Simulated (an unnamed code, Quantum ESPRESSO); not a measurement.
A Quantum ESPRESSO input for a self-consistent single point of KCoF3 (Pm-3m, 5 atoms in the cell) (DFT, LDA (PZ), plane waves, GBRV 1.5 ultrasoft (LDA) pseudopotentials):

```fortran
&control
    calculation = 'scf'
    prefix = 'kcof3'
    outdir = './tmp'
    pseudo_dir = './'
    tprnfor = .true.
    tstress = .true.
/
&system
    ibrav = 0
    nat = 5
    ntyp = 3
    ecutwfc = 50
    ecutrho = 400
    occupations = 'smearing'
    smearing = 'gaussian'
    degauss = 0.0036749
    nspin = 2
    starting_magnetization(2) = 0.176
/
&electrons
    conv_thr = 1.0d-9
    mixing_beta = 0.3
/
ATOMIC_SPECIES
K     39.0983  k_lda_v1.4.uspp.F.UPF
Co    58.9332  co_lda_v1.2.uspp.F.UPF
F     18.9984  f_lda_v1.4.uspp.F.UPF
ATOMIC_POSITIONS angstrom
K     0.000000000    0.000000000    0.000000000
Co    2.023641500    2.023641500    2.023641500
F     2.023641500    2.023641500    0.000000000
F     0.000000000    2.023641500    2.023641500
F     2.023641500    0.000000000    2.023641500
K_POINTS automatic
8 8 8  0 0 0
CELL_PARAMETERS angstrom
   4.047283000     0.000000000     0.000000000
   0.000000000     4.047283000     0.000000000
   0.000000000     0.000000000     4.047283000
```

Give the unnamed-code input for the same structure, mesh, smearing and functional.

One input that does it (others would too):

Unnamed-code input:
```yaml
crystal:
  lattice:
    - [4.047283, 0.000000, 0.000000]
    - [0.000000, 4.047283, 0.000000]
    - [0.000000, 0.000000, 4.047283]
  atoms:
    - { symbol: K, position: [0.000000, 0.000000, 0.000000] }
    - { symbol: Co, position: [0.500000, 0.500000, 0.500000], spin: 3.0 }
    - { symbol: F, position: [0.500000, 0.500000, 0.000000] }
    - { symbol: F, position: [0.000000, 0.500000, 0.500000] }
    - { symbol: F, position: [0.500000, 0.000000, 0.500000] }
basis:
  ecutwfc: 420.0 eV
kpoints:
  mp_grid: { grid: [8, 8, 8] }
hamiltonian:
  xc: lda
  pseudopotentials: { paw: { folder: ./paw }, kind: paw }
magnetization:
  spin_polarized: true
scf:
  occupations: { method: gaussian, width: 0.05 eV }
output:
  forces: true
  eigenvalues: true
  stress: true
```

Basis, cutoffs, solver keys and any potentials are the target program's own. This input uses DFT, LDA (PW92), plane waves, PAW files made with PBE. LDA parametrisations can differ slightly between programs. Both were run: pressure -6.26 GPa in Quantum ESPRESSO and -6.64 in the unnamed code; size of the net moment 0.60 μB/atom in Quantum ESPRESSO and 0.60 in the unnamed code. The unnamed code's pressure is the one without its finite-basis correction.

On the unnamed code: the starting cell comes from a database of computed structures (which also holds hypothetical and non-ambient phases and stackings), without a prior relaxation at this level. Its lattice was rescaled by a random factor within 2.5 % of one. For this run, on top of that: lattice scaled by 0.98. With one magnetic atom in the cell only a parallel order is possible. With a pressure of about -6 GPa the cell is away from its equilibrium volume at this level.

On Quantum ESPRESSO: the starting cell comes from a database of computed structures (which also holds hypothetical and non-ambient phases and stackings), without a prior relaxation at this level. Its lattice was rescaled by a random factor within 2.5 % of one. For this run, on top of that: lattice scaled by 0.98. With one magnetic atom in the cell only a parallel order is possible. With a pressure of about -6 GPa the cell is away from its equilibrium volume at this level.
